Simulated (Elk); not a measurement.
**Short convergence ladders for Sn (R-3m, 2 atoms in the cell)**

```
CELL_PARAMETERS angstrom
      0.00000     3.25423     3.25423
      3.25423     0.00000     3.25423
      3.25423     3.25423     0.00000
ATOMIC_POSITIONS crystal
  Sn 0.00443 0.00443 0.00443
  Sn 0.25000 0.25000 0.25000
```

Base method: Elk with PBE, all-electron FP-LAPW, Elk's shipped species files, LAPW+lo basis.

Base settings: xctype = 20; rgkmax = 8; stype = 3; swidth = 0.000734986 Ha; ngridk = 3 3 3; gmaxvr = 14 1/bohr; nxoapwlo = 1; rmtscf = 0.95.

**The k-point mesh**

Only quantities that move along the ladder and can be compared are tabulated.

```csv
ngridk,free energy less the last step's (meV/atom)
2 2 2,1077.91
3 3 3,287.26
5 5 5,36.26
6 6 6,18.78
8 8 8,3.76
10 10 10,0.00
```

Coarsest ngridk that holds the free energy within 5 meV/atom: not settled: the last two steps still differ by 3.8 meV/atom, over half the tolerance, so the ladder does not show it.

**The k-point mesh at a smearing width of 0.05 eV**

In this ladder: swidth = 0.00183747 Ha.

The second cell is the first with its lattice scaled by 0.98.

Only quantities that move along the ladder and can be compared are tabulated.

```csv
ngridk,free energy less the last step's (meV/atom),energy of the compressed cell less the first (meV/atom)
3 3 3,280.51,74.20
5 5 5,32.15,62.16
6 6 6,15.06,54.39
8 8 8,0.00,57.25
```

Coarsest ngridk that holds the energy of the compressed cell less the first within 2 meV/atom: not settled: the last two steps still differ by 2.9 meV/atom, over half the tolerance, so the ladder does not show it.

Coarsest ngridk that holds the free energy within 5 meV/atom: not settled: the last two steps still differ by 15 meV/atom, over half the tolerance, so the ladder does not show it.

On the base run: the starting cell has typed, rounded lattice constants, without a prior relaxation at this level. Its lattice was rescaled by up to half a per cent. One atom was moved a little off its site on purpose. Values depend on the basis (sphere radii, cutoffs, local orbitals), which need not be converged. Without a gap this mesh is coarse (it stands for a supercell whose shortest vector is 14 Å).
